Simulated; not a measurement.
Functionals compared on CH3 on the 1x1 (110) surface of bcc V, one in a 2x2 cell, started at the site 'hollow V-V-V', in the program (plane waves, PAW). The structure was relaxed with PBE; the other rows are single points on it, each with its references at the same level. Cutoff 420 eV.

Set-up: 20 atoms, 6.1 Å thick at the start under the adsorbate (thin: gaps and levels are the slab's own); mesh 6x6x1; 0.1 eV smearing; dipole correction on; 8 atoms held, the rest relaxed; no symmetry held; no spin, no spin-orbit, no U, no dispersion correction. At the end it is bonded to 3 V. In PBE it is, or lies within 0.03 eV of, the lowest of the starts that converged. These notes are the PBE run's. Adsorption energies are against CH4(g) − ½ H2(g). A negative adsorption energy means that the adsorbate is more stable on the surface than in its reference.

```json
[
 {"functional": "PBE", "adsorption energy (eV)": "-0.21", "work function of the top face (eV)": "3.63", "change of the work function (eV)": "-1.10", "rough cost of the single point": "–"},
 {"functional": "RPBE", "adsorption energy (eV)": "___", "work function of the top face (eV)": "___", "change of the work function (eV)": "___", "rough cost of the single point": "around 110 core-seconds (rough)"}
]
```

Task: Complete the blanks.

Result: 
- RPBE, adsorption energy (eV): 0.04
- RPBE, work function of the top face (eV): 3.53
- RPBE, change of the work function (eV): -1.08

The program is a quantum-chemistry and plane-wave code.
